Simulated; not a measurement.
Step 1 of the relaxation of Cl on the K site in KCl (Fm-3m), charge −1: positions (Å) and forces (eV/Å). Calculation: PBE, PAW (plane waves to 420 eV). 2×2×2 shifted k-points, spin-polarised from a moment of 1 μB. The relaxation began from the geometry relaxed at the charge before, with small random moves.

```
64
Lattice="12.7554 0.0000 0.0000 0.0000 12.7554 0.0000 0.0000 0.0000 12.7554" Properties=species:S:1:pos:R:3:forces:R:3 pbc="T T T"
Cl     0.0275    -0.0230     0.0124   -0.0549   -0.0437   -0.1557
K      0.0027     3.2814     3.1633   -0.0011   -0.3698   -0.2773
K      3.2817    -0.0028     3.1644   -0.3637    0.0006   -0.2597
K      3.1759     3.1810     0.0001   -0.2433   -0.2570   -0.0047
Cl     0.0234    -0.0115     2.2977   -0.0239    0.0112    3.2649
Cl     0.0019     3.2756    -0.0146   -0.0148    0.7042    0.0270
Cl     3.3350     0.0022     0.0273    0.6145   -0.0015   -0.0347
Cl     3.1619     3.1585     3.1907    0.1425    0.1563    0.1298
K      0.0021    -0.0007     6.3357   -0.0001   -0.0027    0.0054
K     -0.0054     3.2816     9.5919    0.0090   -0.3791    0.2596
K      3.2824    -0.0042     9.5969   -0.3838    0.0050    0.2722
K      3.1958     3.1996     6.3785   -0.0791   -0.0806   -0.0012
Cl     0.0254    -0.0019    10.4600   -0.0172    0.0088   -3.1053
Cl    -0.0064     3.0879     6.3767    0.0047    0.2093   -0.0079
Cl     3.0872     0.0027     6.3739    0.2108   -0.0031    0.0076
Cl     3.1522     3.1538     9.5583    0.1624    0.1607   -0.1198
K     -0.0026     6.3801     0.0016    0.0062   -0.0654   -0.0064
K      0.0019     9.4738     3.1574    0.0000    0.3684   -0.2649
K      3.1966     6.3707     3.1899   -0.0585    0.0105   -0.0837
K      3.1846     9.5737    -0.0003   -0.2501    0.2547    0.0020
Cl    -0.0037     6.3795     3.1979    0.0019   -0.0131    0.1483
Cl     0.0160     9.4151    -0.0062   -0.0266   -0.5931    0.0070
Cl     3.1861     6.3801    -0.0009    0.1328   -0.0113    0.0021
Cl     3.1558     9.5932     3.1959    0.1556   -0.1573    0.1239
K     -0.0028     6.3809     6.3771    0.0023   -0.0033    0.0046
K      0.0047     9.4714     9.5911   -0.0059    0.3782    0.2652
K      3.1931     6.3757     9.5678   -0.0584   -0.0001    0.0775
K      3.1932     9.5601     6.3786   -0.0776    0.0747   -0.0038
Cl    -0.0006     6.3778     9.5619   -0.0055   -0.0052   -0.1607
Cl    -0.0067     9.6629     6.3756    0.0027   -0.2018   -0.0030
Cl     3.1725     6.3784     6.3748    0.0446   -0.0007    0.0056
Cl     3.1523     9.5946     9.5584    0.1700   -0.1535   -0.1215
K      6.3819    -0.0040     0.0000   -0.0350    0.0032    0.0038
K      6.3750     3.1979     3.1823   -0.0031   -0.0638   -0.0753
K      9.4716     0.0026     3.1551    0.3651   -0.0101   -0.2604
K      9.5710     3.1828    -0.0011    0.2527   -0.2542   -0.0078
Cl     6.3749    -0.0034     3.2007    0.0138    0.0032    0.1517
Cl     6.3773     3.1874    -0.0038    0.0003    0.1361   -0.0009
Cl     9.4079    -0.0070    -0.0048   -0.5151    0.0116    0.0033
Cl     9.5913     3.1547     3.1904   -0.1395    0.1562    0.1193
K      6.3800     0.0006     6.3724   -0.0068    0.0006    0.0060
K      6.3726     3.1955     9.5667   -0.0008   -0.0580    0.0774
K      9.4706     0.0029     9.5940    0.3783   -0.0061    0.2574
K      9.5557     3.1945     6.3709    0.0735   -0.0755    0.0061
Cl     6.3725    -0.0004     9.5586    0.0119   -0.0032   -0.1610
Cl     6.3729     3.1791     6.3770    0.0063    0.0400   -0.0017
Cl     9.6679     0.0015     6.3725   -0.2086   -0.0046    0.0015
Cl     9.5964     3.1567     9.5557   -0.1618    0.1533   -0.1188
K      6.3732     6.3736    -0.0049    0.0045    0.0049    0.0047
K      6.3720     9.5556     3.1836    0.0001    0.0588   -0.0780
K      9.5613     6.3767     3.1869    0.0464    0.0021   -0.0845
K      9.5739     9.5772     0.0012    0.2551    0.2362   -0.0113
Cl     6.3738     6.3747     3.1832    0.0094    0.0022    0.0658
Cl     6.3753     9.5641    -0.0020    0.0081   -0.1385   -0.0065
Cl     9.5706     6.3729    -0.0062   -0.1396    0.0054    0.0053
Cl     9.5934     9.5970     3.1860   -0.1474   -0.1515    0.1328
K      6.3790     6.3795     6.3781   -0.0081   -0.0046   -0.0071
K      6.3795     9.5560     9.5593   -0.0063    0.0624    0.0905
K      9.5532     6.3738     9.5601    0.0664    0.0027    0.0853
K      9.5550     9.5585     6.3805    0.0770    0.0753   -0.0123
Cl     6.3745     6.3795     9.5661    0.0015   -0.0048   -0.0647
Cl     6.3713     9.5760     6.3753    0.0096   -0.0381   -0.0001
Cl     9.5783     6.3722     6.3724   -0.0446    0.0083    0.0024
Cl     9.6004     9.5958     9.5557   -0.1587   -0.1498   -0.1154
```

The cell's energy here lies 3.15 eV above the relaxed end, reached after 31 steps.
